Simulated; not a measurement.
## Response to strain in BeTe

The reference is BeTe in the zinc blende structure (space group F-43m, No. 216; a = 5.6043 Å). Axes: x, y, z lie along the cube axes.

Strains are applied to the cell and any free atomic positions relax; under biaxial strain the out-of-plane vector relaxes too.

Computed with PBEsol (PAW; 420 eV plane waves; no SOC).

Candidates:
(a) biaxial strain −2.08 %, plane normal [111], relaxed out of plane
(b) biaxial strain +1.25 %, plane normal [111], relaxed out of plane
(c) biaxial strain −2.50 %, plane normal [111], relaxed out of plane
(d) biaxial strain −1.67 %, plane normal [111], relaxed out of plane
(e) biaxial strain +1.67 %, plane normal [111], relaxed out of plane

Problem. Order them by out-of-plane strain, highest first.

Solution. (c) biaxial strain −2.50 %, plane normal [111], relaxed out of plane (+1.07 %), (a) biaxial strain −2.08 %, plane normal [111], relaxed out of plane (+0.90 %), (d) biaxial strain −1.67 %, plane normal [111], relaxed out of plane (+0.72 %), (b) biaxial strain +1.25 %, plane normal [111], relaxed out of plane (-0.51 %), (e) biaxial strain +1.67 %, plane normal [111], relaxed out of plane (-0.68 %)

No phonon test of stability was made.
